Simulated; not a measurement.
Results of LDA (plane waves, PAW) for L1₂ (Cu3Au-type) Pt₃Co.

Settings: plane-wave cutoff 520 eV, 14×14×14 k mesh, Fermi–Dirac smearing 0.05 eV, spin-polarised with parallel moments, scalar-relativistic PAW data made under PBE.

Pressure at four volumes; x = ln(V/13.731 Å³). One pressure is withheld.

| V (Å³/atom) | x | P (GPa) |
|---|---|---|
| 12.907 | -0.0619 | ? |
| 13.182 | -0.0408 | 13.08 |
| 13.731 | 0.0000 | -0.01 |
| 14.555 | 0.0583 | -14.40 |

### Question
Pass a parabola P(x) through the three rows shown, estimate the bulk modulus and its pressure derivative near zero pressure, and predict the withheld pressure.

### Answer
Slopes between the rows: (-0.01 − (13.08))/(0.0000 − (-0.0408)) = -320.83 and (-14.40 − (-0.01))/(0.0583 − (0.0000)) = -246.83 GPa. Their difference over the span 0.0991 is c = 74.00/0.0991 = 746.7 GPa, so P(x) = 13.08 + (-320.83)(x − (-0.0408)) + 746.7 (x − (-0.0408))(x − (0.0000)). At the middle row B = −dP/dx = −[-320.83 + 746.7 × 0.0408] = 290.4 GPa, and B′ = dB/dP = 2c/B = 5.1. At x = -0.0619 the parabola gives 20.82 GPa; the run gives 20.95 GPa. The Birch–Murnaghan fit to the energies at all volumes has B0 = 288 GPa and B′ = 5.3.

Spin–orbit coupling is not included.
